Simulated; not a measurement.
Adsorption energy and surface dipole of F on the 1x1 (111) surface of fcc Al, one in a 2x1 cell, started at the site 'hollow Al-Al-Al over Al at depth 4.6 Å', worked from the runs' numbers; total energies count from the potentials' own zero.

These are PBE (plane waves to 420 eV, PAW) values and carry that method's errors.

Model: slab of 8 Al atoms, 7.0 Å thick at the start under the adsorbate (thin: gaps and levels are the slab's own), 6x12x1 mesh, Fermi-Dirac 0.1 eV, dipole correction, 4 atoms held, the rest relaxed; symmetry of the start imposed; no spin, no spin-orbit, no U, no dispersion correction. At the end it is bonded to 2 Al. In PBE it is, or lies within 0.03 eV of, the lowest of the starts that converged.

| quantity | value |
|---|---|
| slab with the adsorbate | -5108.089 eV |
| clean slab, same cell and mesh | -4298.510 eV |
| reference, ½ F2(g) | -805.593 eV |
| area of the cell | 14.15 Å² |
| change of the step from the bottom to the top vacuum level | 0.654 eV |

Question: What is the adsorption energy against this reference?

Answer: E(slab + adsorbate) − E(slab) − E(reference) = -3.99 eV, so in this state the adsorbate is more stable than in the reference, at a coverage of 7.07 a nm².

Question: What dipole does adsorption add to the slab along the outward normal (Helmholtz relation, ε₀ = 0.005526 e/(V·Å))?

Answer: p = −ε₀·A·ΔV = -0.051 e·Å = -0.25 D; its negative end points to the vacuum, which raises the vacuum level.
